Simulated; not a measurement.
```
CELL_PARAMETERS angstrom
      3.15398     0.00000     0.00000
     -1.57699     2.73143     0.00000
      0.00000     0.00000    31.67000
ATOMIC_POSITIONS crystal
  S  0.66667 0.33333 0.29601
  Mo 0.33333 0.66667 0.34513
  S  0.66667 0.33333 0.39877
  Sc 0.00000 0.00000 0.46382
  Sc 0.33333 0.66667 0.54302
  Sc 0.00000 0.00000 0.62609
  Sc 0.33333 0.66667 0.70765
```

Level of theory: PBE+D3(BJ) (plane waves to 420 eV, PAW). Spin–orbit coupling is left out; the runs are not spin-polarised. Its k-point mesh 15×15×1, Fermi–Dirac width 0.05 eV. A dipole correction is on.

Problem. Name the layers and their stacking, and give its binding and band alignment.

Solution. Sc-slab (1×1) on MoS2 (1×1), started at parallel, shifted by (2/3,1/3) (MoS2 trigonal-prismatic (1H); facing atoms over hollows or bridges; layers strained to one cell); the local minimum reached from a spacing of 2.9 Å, and another start can end elsewhere.
| Quantity | Value |
|---|---|
| step of the vacuum level across the stack (top less bottom) | -0.94 eV |
| in-plane strain of Sc-slab against the same thin slab relaxed alone | -2.6 % |
| interaction energy of the frozen layers | -144.8 meV/Å² |
| interaction energy without the D3 term at this geometry | -84.5 meV/Å² |
| work functions of the lower and upper faces | 4.67 and 3.73 eV |
| estimate of the barrier from a rigid shift of the sheet's edges | withheld, since binding this strong or this close can mix the sheet's bands with the metal's |
| work function of the free Sc-slab face | 3.67 eV |
| electron barrier by the Schottky–Mott rule, from the layers frozen as in the stack | -0.51 eV |
